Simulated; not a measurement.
Seebeck coefficient (μV/K, mean over directions) of n-type LiCl (Fm-3m) against carrier density, the program with PBEsol, rigid bands. Computed gap 6.35 eV; densities at which minority carriers matter at this gap, or further valleys turn the trend, are left out. Conductivity mass 0.48 mₑ (harmonic mean over directions), N_c = 8.1e18 cm⁻³ at 300 K.

```tsv
electron density	300 K	500 K
1e16 cm⁻³	-792	-871
1e17 cm⁻³	___	-673
1e18 cm⁻³	-396	-475
3e18 cm⁻³	-303	-382
1e19 cm⁻³	-206	-282
3e19 cm⁻³	___	___
1e20 cm⁻³	-75	-140
```

Task: Some entries are withheld; supply them.

Result: 
- 1e17 cm⁻³, 300 K: -594
- 3e19 cm⁻³, 300 K: -129
- 3e19 cm⁻³, 500 K: -201

Rigid bands with a gap fixed in temperature, one relaxation time for all states, no polarons or phonon drag, and whether or not such doping can be reached. Spin-orbit coupling is left out.
